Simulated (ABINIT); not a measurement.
```xyz
4
Lattice="4.9442 0.0000 0.0000 0.0000 4.9442 0.0000 0.0000 0.0000 4.9442" Properties=species:S:1:pos:R:3 pbc="T T T"
Sr     0.0000     0.0000     0.0000
Tl     0.0000     2.4721     2.4721
Tl     2.4721     0.0000     2.4721
Tl     2.4721     2.4721     0.0000
```

Computed with LDA (PW92), norm-conserving pseudopotentials (PseudoDojo nc-sr-04 LDA standard) (plane waves; ABINIT).

The set-up and first iterations of an ABINIT log for SrTl3 (Pm-3m, 4 atoms in the cell):

```
 Symmetries : space group Pm -3 m (#221); Bravais cP (primitive cubic)

 -outvars: echo values of preprocessed input variables --------
            acell      9.3431650081E+00  9.3431650081E+00  9.3431650081E+00 Bohr
             ecut      3.40000000E+01 Hartree
           enunit           2
              ixc       -1012
         kptrlatt        5    0    0      0    5    0      0    0    5
          kptrlen      4.67158250E+01
            natom           4
            nband          25
            ngfft          50      50      50
             nkpt          10
            nstep          80
             nsym          48
           ntypat           2
           occopt           3
          spgroup         221
           tolvrs      1.00000000E-12
           tsmear      3.67493000E-03 Hartree
            typat      1  2  2  2
             xred      0.0000000000E+00  0.0000000000E+00  0.0000000000E+00
                       0.0000000000E+00  5.0000000000E-01  5.0000000000E-01
                       5.0000000000E-01  0.0000000000E+00  5.0000000000E-01
                       5.0000000000E-01  5.0000000000E-01  0.0000000000E+00
            znucl       38.00000   81.00000

== DATASET  1 ==================================================================

 Real(R)+Recip(G) space primitive vectors, cartesian coordinates (Bohr,Bohr^-1):
 R(1)=  9.3431650  0.0000000  0.0000000  G(1)=  0.1070301  0.0000000  0.0000000
 R(2)=  0.0000000  9.3431650  0.0000000  G(2)=  0.0000000  0.1070301  0.0000000
 R(3)=  0.0000000  0.0000000  9.3431650  G(3)=  0.0000000  0.0000000  0.1070301
 Unit cell volume ucvol=  8.1560909E+02 bohr^3
 Angles (23,13,12)=  9.00000000E+01  9.00000000E+01  9.00000000E+01 degrees

 getcut: wavevector=  0.0000  0.0000  0.0000  ngfft=  50  50  50
         ecut(hartree)=     34.000   => boxcut(ratio)=   2.03878

12 -1012 2 -1 1812                            pspcod,pspxc,lmax,lloc,mmax
     nproj     2     2     2

12 -1012 2 -1 1936                            pspcod,pspxc,lmax,lloc,mmax
     nproj     2     2     2

   6.05649668E+03                                ecore*ucvol(ha*bohr**3)

_setup2: Arith. and geom. avg. npw (full set) are    7723.480    7723.467
--- !BeginCycle
solver: {iscf: 7, nstep: 80, nline: 4, wfoptalg: 0, }
tolerances: {tolvrs: 1.00E-12, }
...

     iter   Etot(hartree)      deltaE(h)  residm     vres2
 ETOT  1  -213.51862547673    -2.135E+02 2.969E-01 2.403E+03
 ETOT  2  -215.94626152463    -2.428E+00 5.131E-02 2.108E+03
 ETOT  3  -216.27006090645    -3.238E-01 4.582E-03 4.427E+02
 ETOT  4  -216.31140249690    -4.134E-02 3.693E-03 1.586E+02
 ETOT  5  -216.32777772368    -1.638E-02 1.241E-03 6.219E+01
```

How does the run end?

The run ended unconverged after 80 iterations. It gives no final result for the task that was set. Its 25 bands are also too few for the 49 electrons of this metal: at some k-points even the highest band is full, and ABINIT warns that convergence can't be monitored properly and asks for more bands. The energy, Fermi level and pressure printed at the end therefore shouldn't be used, and more iterations alone wouldn't mend them. The log goes on:

```
   [... 71 lines left out ...]
 ETOT 77  -216.33762513524    -2.925E-09 4.374E-09 4.469E-07
 ETOT 78  -216.33762513809    -2.858E-09 1.743E-08 6.957E-08
 ETOT 79  -216.33762514095    -2.853E-09 4.495E-09 3.163E-07
 ETOT 80  -216.33762514378    -2.836E-09 1.775E-08 8.009E-07

 Cartesian components of stress tensor (hartree/bohr^3)
  sigma(1 1)=  9.37075203E-05  sigma(3 2)=  0.00000000E+00
  sigma(2 2)=  9.37075203E-05  sigma(3 1)=  0.00000000E+00
  sigma(3 3)=  9.37075203E-05  sigma(2 1)=  0.00000000E+00
 scprqt:  WARNING -
  nstep=   80 was not enough SCF cycles to converge;
  potential residual=  8.009E-07 exceeds tolvrs=  1.000E-12

 ----iterations are completed or convergence reached----

 reduced coordinates (array xred) for    4 atoms
       0.000000000000      0.000000000000      0.000000000000
       0.000000000000      0.500000000000      0.500000000000
       0.500000000000      0.000000000000      0.500000000000
       0.500000000000      0.500000000000      0.000000000000
 cartesian forces (eV/Angstrom) at end:
    1     -0.00000000000000    -0.00000000000000    -0.00000000000000
    2     -0.00000000000000    -0.00000000000000    -0.00000000000000
    3     -0.00000000000000    -0.00000000000000    -0.00000000000000
    4     -0.00000000000000    -0.00000000000000    -0.00000000000000
 frms,max,avg= 0.0000000E+00 0.0000000E+00   0.000E+00  0.000E+00  0.000E+00 e/A
 length scales=  9.343165008100  9.343165008100  9.343165008100 bohr
   [... lines left out ...]
 Fermi (or HOMO) energy (hartree) =   0.20720   Average Vxc (hartree)=  -0.38321
 Fermi (or HOMO) energy (eV) =   5.63820   Average Vxc (eV)= -10.42780
   [... lines left out ...]
internal            : -2.16335965278565E+02
'-kT*entropy'       : -1.65986521775319E-03
total_energy        : -2.16337625143783E+02
total_energy_eV     : -5.88684616114826E+03
band_energy         : -1.03929765961749E+01
...

-Cartesian components of stress tensor (GPa)         [Pressure= -2.7570E+00 GPa]
- sigma(1 1)=  2.75696997E+00  sigma(3 2)=  0.00000000E+00
- sigma(2 2)=  2.75696997E+00  sigma(3 1)=  0.00000000E+00
- sigma(3 3)=  2.75696997E+00  sigma(2 1)=  0.00000000E+00

 Calculation completed.
```

The starting cell comes from a database of computed structures (which also holds hypothetical and non-ambient phases and stackings), without a prior relaxation at this level.

The run was DFT, LDA (PW92), plane waves, norm-conserving pseudopotentials (PseudoDojo nc-sr-04 LDA standard). Main settings of its input:

```
setting                                value
----------  --------------------------------
pseudos                     [Sr.upf, Tl.upf]
ecut                                   34 Ha
occopt                                     3
tsmear                         0.00367493 Ha
ngkpt                                  5 5 5
nshiftk                                    1
shiftk                                 0 0 0
potentials  PseudoDojo nc-sr-04 LDA standard
nband                                     25
kptopt                                     1
nstep                                     80
tolvrs                                 1e-12
```
